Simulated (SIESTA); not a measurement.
**Short convergence ladders for SnTe (I4mm, 2 atoms in the cell)**

```yaml
crystal:
  lattice:
    - [0.00000, 3.14420, 3.14420]
    - [3.14420, 0.00000, 3.14420]
    - [3.14420, 3.14420, 0.00000]
  atoms:
    - { symbol: Sn, position: [0.00795, 0.00795, 0.99205] }
    - { symbol: Te, position: [0.50000, 0.50000, 0.50000] }
```

Base method: GGA PBEsol, numerical atomic orbitals DZP, PseudoDojo PBEsol standard norm-conserving potentials (rewritten from UPF to PSML) in SIESTA.

Base settings: XC.functional = GGA; XC.authors = PBEsol; potentials = PseudoDojo PBEsol standard; PAO.BasisSize = DZP; PAO.EnergyShift = 0.01 Ry; MeshCutoff = 350 Ry; kgrid.MonkhorstPack = 3 3 3; OccupationFunction = FD; ElectronicTemperature = 10 meV; MaxSCFIterations = 150.

Core times come from one kind of shared machine, to one figure; runs under 30 s give none.

**The cutoff of the real-space grid**

The second cell is the first with its lattice scaled by 0.98.

The k-point mesh stays at the base's, so the ladder's end is converged at best in this setting alone.

Only quantities that move along the ladder and can be compared are tabulated.

| MeshCutoff | free energy less the last step's (meV/atom) | energy of the compressed cell less the first (meV/atom) | pressure (GPa) |
|---|---|---|---|
| 175 Ry (189 Ry used) | -50.87 | 35.38 | 1.35 |
| 210 Ry (215 Ry used) | -35.85 | 33.80 | 1.21 |
| 245 Ry (272 Ry used) | -18.77 | 32.22 | 1.06 |
| 315 Ry (335 Ry used) | -10.26 | 31.35 | 0.99 |
| 473 Ry (483 Ry used) | -3.24 | 30.61 | 0.92 |
| 525 Ry (611 Ry used) | -1.31 | 29.44 | 0.88 |
| 700 Ry (755 Ry used) | -0.36 | 30.32 | 0.90 |
| 840 Ry (859 Ry used) | 0.00 | 30.27 | 0.89 |

Coarsest MeshCutoff that holds the free energy within 5 meV/atom of the last step, with all finer ones: 473 Ry (483 Ry used); the step before is off by 10 meV/atom.

Coarsest MeshCutoff that holds the energy of the compressed cell less the first within 0.2 meV/atom of the last step, with all finer ones: 700 Ry (755 Ry used); the step before is off by 0.83 meV/atom.

Coarsest MeshCutoff that holds the pressure within 0.05 GPa of the last step, with all finer ones: 473 Ry (483 Ry used); the step before is off by 0.10 GPa.

The energy difference between the two cells stays within 1 meV/atom of the last step's from 473 Ry on, the total only from 700 Ry on: much of the error is common to both cells and cancels.

**The setting basis size**

Level: DFT, GGA PBEsol, numerical atomic orbitals of the size given in each row, PseudoDojo PBEsol standard norm-conserving potentials (rewritten from UPF to PSML).

Moved along: PAO.BasisSize.

The second cell is the first with its lattice scaled by 0.98.

The mesh stays at the base's, so the ladder's end is converged at best in this setting alone.

The sets are ordered by size and need not be nested.

The gap is taken over the sampled k-points only. The 3 × 3 × 3 Γ-centred mesh misses L, where SnTe has its narrow gap, so these values lie far above the true gap and show only how it moves with the basis.

Only quantities that move along the ladder and can be compared are tabulated.

```csv
basis (functions),energy of the compressed cell less the first (meV/atom),pressure (GPa),largest difference of a force vector from the last step's (eV/Å),gap on the mesh (eV)
SZ (18),72.66,3.91,0.033,1.485
DZ (26),16.05,-0.36,0.006,1.538
SZP (28),35.99,1.30,0.061,1.560
DZP (36),30.61,0.92,0.032,1.581
TZP (44),28.60,0.68,0.022,1.591
TZDP (54),25.49,0.50,0.000,1.575
```

Coarsest basis (functions) that holds the forces within 0.02 eV/Å: not settled: the last two steps still differ by 0.022 eV/Å, over half the tolerance, so the ladder does not show it.

Coarsest basis (functions) that holds the gap on the mesh within 0.05 eV of the last step, with all finer ones: DZ (26); the step before is off by 0.090 eV.

Coarsest basis (functions) that holds the pressure within 1 GPa of the last step, with all finer ones: DZ (26); the step before is off by 3.4 GPa.

**The relaxed cell against the cutoff**

On SnTe (Fm-3m, 2 atoms in the cell): atoms on their sites.

In this ladder: MD.TypeOfRun = CG; MD.Steps = 40; MD.MaxForceTol = 0.02 eV/Ang; MD.VariableCell = true; MD.MaxStressTol = 0.05 GPa.

The k-point mesh stays at the base's, so the ladder's end is converged at best in this setting alone.

Only quantities that move along the ladder and can be compared are tabulated.

```csv
MeshCutoff,relaxed volume (Å³/atom),relaxation steps,core time / last (rough)
175 Ry (180 Ry used),31.832,7,0.5
210 Ry (264 Ry used),31.707,8,0.7
245 Ry (265 Ry used),31.698,5,–
298 Ry (331 Ry used),31.653,3,0.6
420 Ry (478 Ry used),31.607,3,0.7
525 Ry (605 Ry used),31.597,3,1
700 Ry (746 Ry used),31.598,3,1
```

Coarsest MeshCutoff that holds the relaxed volume within 0.158 Å³/atom of the last step, with all finer ones: 210 Ry (264 Ry used); the step before is off by 0.23 Å³/atom.

At the lowest cutoff the cell relaxes to a volume 0.7 % larger than at the highest.

On the base run: the starting cell has typed, rounded lattice constants, without a prior relaxation at this level. Its lattice was rescaled by up to half a per cent. One atom was moved a little off its site on purpose. Spin-orbit coupling is off. Values carry the incompleteness of an atom-centred basis.

Left out of this page: 9 runs of the series outside the window shown, repeating another row's setting, or not comparable.
